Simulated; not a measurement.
Base system: B (space group Cmce, No. 64).

```
B
1.0
    1.46896    -2.66222     0.00000
    1.46896     2.66222     0.00000
    0.00000     0.00000     3.26387
B
4
Cartesian
  1.46896   0.83030   1.92622
  1.46896  -0.83030   1.33766
  1.46896  -1.83192   2.96959
  1.46896   1.83192   0.29428
```

Cartesian axes are those of the cell as printed.

The values are results of PBE (PAW, without spin-orbit coupling), not measurements.

One change was made to it. Results:

```json
[
 {"quantity": "largest internal atomic displacement", "base": "–", "after": "0.005 Å"},
 {"quantity": "energy relative to the base (free energy F)", "base": "0 meV/atom", "after": "+21 meV/atom"},
 {"quantity": "volume per atom", "base": "6.38 Å³", "after": "6.59 Å³"},
 {"quantity": "space group", "base": "Cmce (No. 64)", "after": "P-1 (No. 2)"},
 {"quantity": "pressure", "base": "0.0 GPa", "after": "-7.7 GPa"}
]
```

Q: Which of these changes matches the shifts?
(A) isotropic strain +4.48 %
(B) tensor shear ε_xz = +0.62 %
(C) uniaxial strain ε_xx = +2.44 %
(D) strain tensor (xx, yy, zz, yz, xz, xy) = (+1.41, +1.71, +0.23, +1.15, −2.08, +0.21) %
(E) isotropic strain −2.16 %

A: D, strain tensor (xx, yy, zz, yz, xz, xy) = (+1.41, +1.71, +0.23, +1.15, −2.08, +0.21) %. For comparison, the energy relative to the base in the other runs: tensor shear ε_xz = +0.62 % gives +1.1 meV/atom; isotropic strain +4.48 % gives +84 meV/atom; uniaxial strain ε_xx = +2.44 % gives +6.4 meV/atom; isotropic strain −2.16 % gives +23 meV/atom.

For a metal this mesh is rough: anisotropic stresses are uncertain by several tenths of a GPa, and small strain energies follow. Relaxations can't break the symmetry they start with, and stability was not tested. The cell may lie outside the range where this phase exists.
